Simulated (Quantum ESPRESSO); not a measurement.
A self-consistent single point, without spin polarisation, of a hypothetical form of CdO2 (P1, 6 atoms in the cell) with Quantum ESPRESSO.

Method: PBEsol, SSSP 1.1.2 efficiency (PBE) pseudopotentials (plane waves; Quantum ESPRESSO 7.5).

```xyz
6
Lattice="2.7147 -5.9523 0.0000 2.7147 5.9523 0.0000 -2.4432 0.0000 2.7149" Properties=species:S:1:pos:R:3 pbc="T T T"
Cd     2.7286    -4.2175     0.1900
Cd     2.7471     4.1897     0.1590
O      4.3005     0.0189     0.9728
O      1.3498     0.0110     0.4894
O      1.5094    -2.8419     1.5876
O      1.5026     2.8398     1.5423
```

Reference input (self-consistent single point, DFT, LDA (PZ), plane waves, GBRV 1.5 ultrasoft (LDA) pseudopotentials): ecutwfc = 40 Ry; ecutrho = 200 Ry; occupations = smearing; smearing = marzari-vanderbilt; degauss = 0.0073499 Ry; potentials = {Cd: cd_lda_v1.uspp.F.UPF, O: o_lda_v1.2.uspp.F.UPF}; K_POINTS = automatic 5 5 7 0 0 0; conv_thr = 1e-10 Ry. This run's input differs from it in these lines:

```diff
@@ -13,4 +13,4 @@
   ntyp = 2
-  ecutwfc = 40
-  ecutrho = 200
+  ecutwfc = 55
+  ecutrho = 440
   occupations = 'smearing'
@@ -18,2 +18,3 @@
   degauss = 0.0073499
+  input_dft = 'pbesol'
 /
@@ -23,4 +24,4 @@
 ATOMIC_SPECIES
-Cd   112.4140  cd_lda_v1.uspp.F.UPF
-O     15.9990  o_lda_v1.2.uspp.F.UPF
+Cd   112.4140  Cd.pbe-dn-rrkjus_psl.0.3.1.UPF
+O     15.9990  O.pbe-n-kjpaw_psl.0.1.UPF
 ATOMIC_POSITIONS {crystal}
```

Output, abridged:

```
     Self-consistent Calculation

     iteration #  1     ecut=    55.00 Ry     beta= 0.70

---- Real-time Memory Report at c_bands before calling an iterative solver
           345 MiB given to the printing process from OS
           222 MiB allocation reported by mallinfo(arena+hblkhd)
------------------

     total energy              =    -406.72059373 Ry
     estimated scf accuracy    <       1.49155135 Ry

     iteration #  2     ecut=    55.00 Ry     beta= 0.70

---- Real-time Memory Report at c_bands before calling an iterative solver
           511 MiB given to the printing process from OS
   [... lines left out ...]

---- Real-time Memory Report at c_bands before calling an iterative solver
           521 MiB given to the printing process from OS
           258 MiB allocation reported by mallinfo(arena+hblkhd)
------------------

     total energy              =    -407.85485288 Ry
     estimated scf accuracy    <          1.8E-10 Ry

     iteration # 21     ecut=    55.00 Ry     beta= 0.70

---- Real-time Memory Report at c_bands before calling an iterative solver
           521 MiB given to the printing process from OS
           258 MiB allocation reported by mallinfo(arena+hblkhd)
------------------
     End of self-consistent calculation

     the Fermi energy is     4.5813 ev

!    total energy              =    -407.85485288 Ry
     estimated scf accuracy    <          3.0E-11 Ry
     smearing contrib. (-TS)   =      -0.00092716 Ry
     internal energy E=F+TS    =    -407.85392573 Ry

      -> PAW hartree energy AE =      94.80646049 Ry
      -> PAW hartree energy PS =     -94.39201906 Ry
      -> PAW xc energy AE      =     -63.32041018 Ry
      -> PAW xc energy PS      =      26.28753231 Ry
      -> total E_H with PAW    =      98.46431132 Ry
      -> total E_XC with PAW   =    -150.45502581 Ry

     convergence has been achieved in  21 iterations

     Forces acting on atoms (cartesian axes, Ry/au):

     atom    1 type  1   force =    -0.00303614    0.01736398   -0.00636957
   [... lines left out ...]

     Total force =     0.078941     Total SCF correction =     0.000018

          total   stress  (Ry/bohr**3)                   (kbar)     P=      -82.69
  -0.00042413   0.00001100  -0.00011580          -62.39        1.62      -17.03
   0.00001100  -0.00046761   0.00000386            1.62      -68.79        0.57
  -0.00011580   0.00000386  -0.00079471          -17.03        0.57     -116.91

   JOB DONE.
```

The run converged in 21 iterations. Against the reference run the pressure goes from -12.10 to -8.27 GPa and the largest force goes from 1.648 to 1.556 eV/Å.

The starting cell comes from a database of computed structures (which also holds hypothetical and non-ambient phases and stackings), without a prior relaxation at this level. It has no O–O bonds, unlike the known cadmium peroxide of this formula, so its oxygen is short of electrons and could carry moments, which this run did not allow. Its atoms were displaced at random from the sites of space group no. 8. With a pressure of about -8 GPa the cell is away from its equilibrium volume at this level. Forces in this geometry exceed 1 eV/Å. The run gives no clean gap (levels at the Fermi energy touch, overlap or are partly filled at this smearing), which alone does not show that the compound is a metal.

Cost on one core of a shared machine: roughly 6 min.
